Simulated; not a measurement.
Computed with PBE (plane waves to 420 eV, PAW).

Planar average of the electrostatic potential across the slab, in eV from the Fermi level, for H on the 1x1 (0001) surface of WC-type WN (cut with top plane W), one in a 2x2 cell, started at the site 'hollow W-W-W':

```json
[
 {"z (Å)": "5.25", "V (eV)": "5.18"},
 {"z (Å)": "5.54", "V (eV)": "5.18"},
 {"z (Å)": "5.83", "V (eV)": "5.18"},
 {"z (Å)": "6.12", "V (eV)": "5.17"},
 {"z (Å)": "6.42", "V (eV)": "5.16"},
 {"z (Å)": "6.71", "V (eV)": "5.14"},
 {"z (Å)": "7.00", "V (eV)": "5.09"},
 {"z (Å)": "7.29", "V (eV)": "4.99"},
 {"z (Å)": "7.58", "V (eV)": "4.77"},
 {"z (Å)": "7.88", "V (eV)": "4.33"},
 {"z (Å)": "8.17", "V (eV)": "3.43"},
 {"z (Å)": "8.46", "V (eV)": "1.64"},
 {"z (Å)": "8.75", "V (eV)": "-1.97"},
 {"z (Å)": "9.04", "V (eV)": "-9.11"},
 {"z (Å)": "9.33", "V (eV)": "-17.13"},
 {"z (Å)": "9.62", "V (eV)": "-21.77"},
 {"z (Å)": "9.92", "V (eV)": "-21.02"},
 {"z (Å)": "10.21", "V (eV)": "-15.54"},
 {"z (Å)": "10.50", "V (eV)": "-9.35"},
 {"z (Å)": "10.79", "V (eV)": "-9.13"},
 {"z (Å)": "11.08", "V (eV)": "-11.03"},
 {"z (Å)": "11.38", "V (eV)": "-10.02"},
 {"z (Å)": "11.67", "V (eV)": "-8.91"},
 {"z (Å)": "11.96", "V (eV)": "-13.98"},
 {"z (Å)": "12.25", "V (eV)": "-20.74"},
 {"z (Å)": "12.54", "V (eV)": "-23.58"},
 {"z (Å)": "12.83", "V (eV)": "-21.12"},
 {"z (Å)": "13.12", "V (eV)": "-14.53"},
 {"z (Å)": "13.42", "V (eV)": "-8.88"},
 {"z (Å)": "13.71", "V (eV)": "-9.74"},
 {"z (Å)": "14.00", "V (eV)": "-11.30"},
 {"z (Å)": "14.29", "V (eV)": "-9.70"},
 {"z (Å)": "14.58", "V (eV)": "-8.85"},
 {"z (Å)": "14.88", "V (eV)": "-14.54"},
 {"z (Å)": "15.17", "V (eV)": "-21.13"},
 {"z (Å)": "15.46", "V (eV)": "-23.58"},
 {"z (Å)": "15.75", "V (eV)": "-20.74"},
 {"z (Å)": "16.04", "V (eV)": "-13.98"},
 {"z (Å)": "16.33", "V (eV)": "-8.98"},
 {"z (Å)": "16.62", "V (eV)": "-10.08"},
 {"z (Å)": "16.92", "V (eV)": "-10.99"},
 {"z (Å)": "17.21", "V (eV)": "-9.04"},
 {"z (Å)": "17.50", "V (eV)": "-9.33"},
 {"z (Å)": "17.79", "V (eV)": "-15.61"},
 {"z (Å)": "18.08", "V (eV)": "-21.12"},
 {"z (Å)": "18.38", "V (eV)": "-21.91"},
 {"z (Å)": "18.67", "V (eV)": "-17.37"},
 {"z (Å)": "18.96", "V (eV)": "-9.51"},
 {"z (Å)": "19.25", "V (eV)": "-2.88"},
 {"z (Å)": "19.54", "V (eV)": "0.67"},
 {"z (Å)": "19.83", "V (eV)": "3.00"},
 {"z (Å)": "20.12", "V (eV)": "4.08"},
 {"z (Å)": "20.42", "V (eV)": "4.59"},
 {"z (Å)": "20.71", "V (eV)": "4.83"},
 {"z (Å)": "21.00", "V (eV)": "4.94"},
 {"z (Å)": "21.29", "V (eV)": "5.00"},
 {"z (Å)": "21.58", "V (eV)": "5.02"},
 {"z (Å)": "21.88", "V (eV)": "5.03"},
 {"z (Å)": "22.17", "V (eV)": "5.04"},
 {"z (Å)": "22.46", "V (eV)": "5.04"},
 {"z (Å)": "22.75", "V (eV)": "5.04"},
 {"z (Å)": "23.04", "V (eV)": "5.04"},
 {"z (Å)": "23.33", "V (eV)": "5.04"},
 {"z (Å)": "23.62", "V (eV)": "5.04"}
]
```

Set-up: 29 atoms, 8.6 Å thick at the start under the adsorbate (thin: gaps and levels are the slab's own); mesh 6x6x1; 0.1 eV smearing; dipole correction on; 12 atoms held, the rest relaxed; symmetry of the start imposed; no spin, no spin-orbit, no U, no dispersion correction. At the end it is bonded to 3 W. In PBE it is, or lies within 0.03 eV of, the lowest of the starts that converged.

The vacuum level lies 5.04 eV above the Fermi level over the top face and 5.18 eV above it under the bottom face.
